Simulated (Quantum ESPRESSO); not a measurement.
Worked example: self-consistent single point of TaAs (I4_1md, 4 atoms in the cell) in Quantum ESPRESSO

Level of theory: PBE, PSlibrary PAW (PBE) pseudopotentials (plane waves; Quantum ESPRESSO 7.5).

The input file:

```fortran
&CONTROL
 calculation = 'scf'
 prefix = 'TaAs'
 outdir = './tmp'
 pseudo_dir = './'
 tprnfor = .true.
 tstress = .true.
/
&SYSTEM
 ibrav = 7
 celldm(1) = 6.59016286
 celldm(3) = 3.4079969857
 nat = 4
 ntyp = 2
 ecutwfc = 50
 ecutrho = 300
 occupations = 'smearing'
 smearing = 'fermi-dirac'
 degauss = 0.0099958
/
&ELECTRONS
 conv_thr = 1.0e-11
/
ATOMIC_SPECIES
Ta   180.9479  Ta.pbe-spn-kjpaw_psl.1.0.0.UPF
As    74.9216  As.pbe-n-kjpaw_psl.1.0.0.UPF
ATOMIC_POSITIONS {crystal}
Ta   -0.50000000    0.99997000    0.49997000
Ta    0.00000000    0.74997000    0.74997000
As   -0.50000000    0.58263000    0.08263000
As    0.00000000    0.33263000    0.33263000
K_POINTS {automatic}
8 8 8  0 0 0
```

Log, with long lists cut:

```
     file Ta.pbe-spn-kjpaw_psl.1.0.0.UPF: wavefunction(s)  6S 5P 5D renormalized
     G-vector sticks info
     --------------------
     sticks:   dense  smooth     PW     G-vecs:    dense   smooth      PW
     Sum        1847    1231    419                42849    23383    4701

     bravais-lattice index     =            7
     lattice parameter (alat)  =       6.5902  a.u.
     unit-cell volume          =     487.7055 (a.u.)^3
     number of atoms/cell      =            4
     number of atomic types    =            2
     number of electrons       =        36.00
     number of Kohn-Sham states=           22
     kinetic-energy cutoff     =      50.0000  Ry
     charge density cutoff     =     300.0000  Ry
     scf convergence threshold =      1.0E-11
     mixing beta               =       0.7000
     number of iterations used =            8  plain     mixing
     Exchange-correlation= SLA  PW   PBX  PBC
                           (   1   4   3   4   0   0   0)

     crystal axes: (cart. coord. in units of alat)
               a(1) = (   0.500000  -0.500000   1.703998 )
               a(2) = (   0.500000   0.500000   1.703998 )
               a(3) = (  -0.500000  -0.500000   1.703998 )

     reciprocal axes: (cart. coord. in units 2 pi/alat)
               b(1) = (  1.000000 -1.000000  0.000000 )
               b(2) = (  0.000000  1.000000  0.293427 )
               b(3) = ( -1.000000  0.000000  0.293427 )

     ./Ta.pbe-spn-kjpaw_psl.1.0.0.UPF
     Pseudo is Projector augmented-wave + core cor, Zval = 13.0
     Shape of augmentation charge: PSQ
     Using radial grid of 1273 points,  6 beta functions with:
     Q(r) pseudized with 0 coefficients

     ./As.pbe-n-kjpaw_psl.1.0.0.UPF
     Pseudo is Projector augmented-wave + core cor, Zval =  5.0
     Shape of augmentation charge: PSQ
     Using radial grid of 1209 points,  4 beta functions with:
     Q(r) pseudized with 0 coefficients

     atomic species   valence    mass     pseudopotential
     Ta               13.00   180.94790     Ta( 1.00)
     As                5.00    74.92160     As( 1.00)

      8 Sym. Ops. (no inversion) found ( 4 have fractional translation)

   Cartesian axes

     site n.     atom                  positions (alat units)
         1        Ta     tau(   1) = (   0.0000000   0.5000000   1.7038963  )
         2        Ta     tau(   2) = (   0.0000000   0.0000000   2.5558955  )
         3        As     tau(   3) = (  -0.0000000   0.5000000   0.2816028  )
         4        As     tau(   4) = (   0.0000000   0.0000000   1.1336020  )

     number of k points=    59  Fermi-Dirac smearing, width (Ry)=  0.0100
                       cart. coord. in units 2pi/alat
        k(    1) = (   0.0000000   0.0000000   0.0000000), wk =   0.0039062
        k(    2) = (  -0.1250000   0.0000000   0.0366784), wk =   0.0312500
        k(    3) = (  -0.2500000   0.0000000   0.0733569), wk =   0.0312500
   [... 56 lines left out ...]

     Dense  grid:    42849 G-vectors     FFT dimensions: (  72,  72,  72)

     Smooth grid:    23383 G-vectors     FFT dimensions: (  60,  60,  60)

     Initial potential from superposition of free atoms

     starting charge      35.9979, renormalised to      36.0000

     Self-consistent Calculation

     iteration #  1     ecut=    50.00 Ry     beta= 0.70
     Davidson diagonalization with overlap
     ethr =  1.00E-02,  avg # of iterations =  2.0

     Threshold (ethr) on eigenvalues was too large:
     Diagonalizing with lowered threshold

     Davidson diagonalization with overlap
     ethr =  2.30E-04,  avg # of iterations =  3.1

     total energy              =   -1806.37955283 Ry
     estimated scf accuracy    <       0.09699971 Ry

     iteration #  2     ecut=    50.00 Ry     beta= 0.70
     Davidson diagonalization with overlap
     ethr =  2.69E-04,  avg # of iterations =  3.1

     total energy              =   -1806.39934834 Ry
     estimated scf accuracy    <       0.06262722 Ry

     iteration #  3     ecut=    50.00 Ry     beta= 0.70
     Davidson diagonalization with overlap
     ethr =  1.74E-04,  avg # of iterations =  2.7

     total energy              =   -1806.41314312 Ry
     estimated scf accuracy    <       0.00063181 Ry

   [... 6 blocks of this kind left out ...]

     iteration # 10     ecut=    50.00 Ry     beta= 0.70
     Davidson diagonalization with overlap
     ethr =  1.55E-12,  avg # of iterations =  5.0

     total energy              =   -1806.41356380 Ry
     estimated scf accuracy    <          6.7E-11 Ry

     iteration # 11     ecut=    50.00 Ry     beta= 0.70
     Davidson diagonalization with overlap
     ethr =  1.86E-13,  avg # of iterations =  2.8

     End of self-consistent calculation

          k = 0.0000 0.0000 0.0000 (  2921 PWs)   bands (ev):

   -54.1119 -54.1036 -20.6319 -20.6050 -20.6050 -20.4747 -20.4747 -20.4302
     0.6587   3.0156   7.6249  11.4087  12.0007  12.0007  12.1861  12.5855
    12.8174  12.8174  15.2900  15.9587  16.6257  17.3580

          k =-0.1250 0.0000 0.0367 (  2942 PWs)   bands (ev):

   -54.1111 -54.1034 -20.6343 -20.6155 -20.6033 -20.4939 -20.4726 -20.4324
     0.8711   3.0569   7.7956  10.9315  11.3729  11.8625  12.2531  12.5203
    12.7418  13.1851  15.0529  15.6531  16.4374  16.9018

   [... 57 blocks of this kind left out ...]

     the Fermi energy is    14.3751 ev

!    total energy              =   -1806.41356380 Ry
     estimated scf accuracy    <          1.0E-12 Ry
     smearing contrib. (-TS)   =      -0.00414080 Ry
     internal energy E=F+TS    =   -1806.40942300 Ry

     The total energy is F=E-TS. E is the sum of the following terms:
     one-electron contribution =     -43.77694420 Ry
     hartree contribution      =      40.95984935 Ry
     xc contribution           =    -104.52649138 Ry
     ewald contribution        =    -207.24530865 Ry
     one-center paw contrib.   =   -1491.82052812 Ry

     convergence has been achieved in  11 iterations

     Forces acting on atoms (cartesian axes, Ry/au):

     atom    1 type  1   force =     0.00000000   -0.00000000   -0.00000573
     atom    2 type  1   force =    -0.00000000    0.00000000   -0.00000573
     atom    3 type  2   force =     0.00000000    0.00000000    0.00000573
     atom    4 type  2   force =     0.00000000    0.00000000    0.00000573

     Total force =     0.000011     Total SCF correction =     0.000000

          total   stress  (Ry/bohr**3)                   (kbar)     P=      -44.58
  -0.00030098   0.00000000   0.00000000          -44.28        0.00        0.00
   0.00000000  -0.00030098   0.00000000            0.00      -44.28        0.00
   0.00000000   0.00000000  -0.00030723            0.00        0.00      -45.19

   JOB DONE.
```

The run converged in 11 iterations.

The starting cell comes from a database of computed structures (which also holds hypothetical and non-ambient phases and stackings), without a prior relaxation at this level. Its lattice was rescaled by a random factor within 2.5 % of one. Spin polarisation is off. With a pressure of about -4 GPa the cell is away from its equilibrium volume at this level.

Cost on one core of a shared machine: roughly 3 min.
